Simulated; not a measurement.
## A computed series for CaF2: response to strain

The parent structure is CaF₂ in the fluorite structure (space group Fm-3m, No. 225; a = 5.4391 Å). Axes: x, y, z lie along the cube axes.

Strains are applied to the cell and any free atomic positions relax; under biaxial strain the out-of-plane vector relaxes too; under stress the whole cell relaxes.

Level of theory: DFT with r2SCAN, PAW potentials and a 500 eV plane-wave cutoff, scalar-relativistic without spin-orbit coupling.

Notes on the quantities. energy relative to the base: free energy F.

```json
[
 {"variant": "base", "gap character": "indirect, X → Γ", "band gap": "8.03 eV", "energy relative to the base": "0 meV/atom", "electron mass": "0.56 mₑ (at Γ)"},
 {"variant": "biaxial strain −0.23 %, plane normal [001], relaxed out of plane", "gap character": "indirect, X → Γ", "band gap": "(withheld)", "energy relative to the base": "+0.1 meV/atom", "electron mass": "0.56 mₑ (at Γ)"},
 {"variant": "isotropic strain −5.15 %", "gap character": "indirect, X → Γ", "band gap": "9.04 eV", "energy relative to the base": "(withheld)", "electron mass": "0.57 mₑ (at Γ)"},
 {"variant": "uniaxial stress, 2 GPa tension along z", "gap character": "indirect, X → Γ", "band gap": "7.95 eV", "energy relative to the base": "+1.1 meV/atom", "electron mass": "0.56 mₑ (at Γ)"},
 {"variant": "tensor shear ε_xz = −0.37 %", "gap character": "indirect, T → Γ", "band gap": "8.03 eV", "energy relative to the base": "+0.1 meV/atom", "electron mass": "0.56 mₑ (at Γ)"}
]
```

Task: What belongs in the blanks?

Result: 
- biaxial strain −0.23 %, plane normal [001], relaxed out of plane, band gap: 8.04 eV
- isotropic strain −5.15 %, energy relative to the base: +108 meV/atom

Masses are band curvatures over ±0.01 Å⁻¹ around the edge. Beyond what the load breaks, stability against distortions was not tested. k-point labels follow each cell's own Brillouin zone.
